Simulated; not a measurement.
Start of a relaxation of WS2 on WS2 on WS2 on WS2 (WS2 trigonal-prismatic (1H); facing S atop S, which symmetry holds and which is mostly a maximum against sliding):

```
CELL_PARAMETERS angstrom
      3.15936     0.00000     0.00000
     -1.57968     2.73608     0.00000
      0.00000     0.00000    39.86000
ATOMIC_POSITIONS crystal
  S  0.66667 0.33333 0.22579
  W  0.33333 0.66667 0.26518
  S  0.66667 0.33333 0.30457
  S  0.66667 0.33333 0.38234
  W  0.33333 0.66667 0.42173
  S  0.66667 0.33333 0.46111
  S  0.66667 0.33333 0.53889
  W  0.33333 0.66667 0.57827
  S  0.66667 0.33333 0.61766
  S  0.66667 0.33333 0.69543
  W  0.33333 0.66667 0.73482
  S  0.66667 0.33333 0.77421
```

Calculation: PBE+D3(BJ) (plane waves to 420 eV, PAW). Scalar-relativistic, without spin–orbit coupling. Its k-point mesh 12×12×1, Fermi–Dirac width 0.01 eV. A dipole correction is on.

Held fixed: the whole cell; free forces relaxed under 0.012 eV/Å.

Task: What does it relax into, and how much energy is released?

Result: The energy falls by 0.187 eV, and the end has space group P-6m2, which the start had and the run cannot lower; the largest move of an atom within the cell is 0.636 Å (S1).

```
CELL_PARAMETERS angstrom
      3.15936     0.00000     0.00000
     -1.57968     2.73608     0.00000
      0.00000     0.00000    39.86000
ATOMIC_POSITIONS crystal
  S  0.66667 0.33333 0.20983
  W  0.33333 0.66667 0.24937
  S  0.66667 0.33333 0.28886
  S  0.66667 0.33333 0.37702
  W  0.33333 0.66667 0.41651
  S  0.66667 0.33333 0.45599
  S  0.66667 0.33333 0.54401
  W  0.33333 0.66667 0.58349
  S  0.66667 0.33333 0.62298
  S  0.66667 0.33333 0.71114
  W  0.33333 0.66667 0.75063
  S  0.66667 0.33333 0.79017
```
